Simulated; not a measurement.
## Response to strain in SnSe2

Start from SnSe2 in the CdI2 type structure (space group P-3m1, No. 164; a = 3.840 Å, c = 6.006 Å; layered, stacked along the Cartesian z axis). Axes: x lies along a and z along c of the hexagonal cell.

Strains are applied to the cell and any free atomic positions relax; under biaxial strain the out-of-plane vector relaxes too.

Computed with DFT with PBE-D3(BJ), PAW potentials and a 420 eV plane-wave cutoff, scalar-relativistic without spin-orbit coupling.

Candidates:
(a) biaxial strain −3.68 %, plane normal [001], relaxed out of plane
(b) tensor shear ε_xz = +0.87 %
(c) uniaxial strain ε_yy = +1.69 %

Base values:

| Quantity | Value |
|---|---|
| Smallest direct gap | 0.82 eV |

**Question.** Order them by smallest direct gap, highest first.

**Answer.** (a) biaxial strain −3.68 %, plane normal [001], relaxed out of plane (1.10 eV), (b) tensor shear ε_xz = +0.87 % (0.82 eV), (c) uniaxial strain ε_yy = +1.69 % (0.67 eV)

Gaps are read on the SCF mesh and a high-symmetry path. No phonon test of stability was made.
